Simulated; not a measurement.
Response to strain and stress in Sb

The reference is Sb (space group R-3m, No. 166; a = 4.266 Å, c = 10.699 Å (hexagonal axes); relaxed with 0.1 eV smearing). Axes: x lies along a and z along c of the hexagonal cell.

Strains are applied to the cell and any free atomic positions relax; under biaxial strain the out-of-plane vector relaxes too; under stress the whole cell relaxes.

Method: DFT with PBEsol-D3(BJ), PAW potentials and a 420 eV plane-wave cutoff, no SOC, earlier PAW set.

Candidates:
(a) uniaxial stress, 0.5 GPa compression along z
(b) isotropic strain +5.24 %
(c) biaxial strain +2.08 %, plane normal [001], relaxed out of plane

Notes on the quantities. energy relative to the base: free energy F.

**Question.** Order them by energy relative to the base, highest first.

**Answer.** (b) isotropic strain +5.24 % (+96 meV/atom), (c) biaxial strain +2.08 %, plane normal [001], relaxed out of plane (+6.8 meV/atom), (a) uniaxial stress, 0.5 GPa compression along z (+0.5 meV/atom)

Beyond what the load breaks, stability against distortions was not tested.
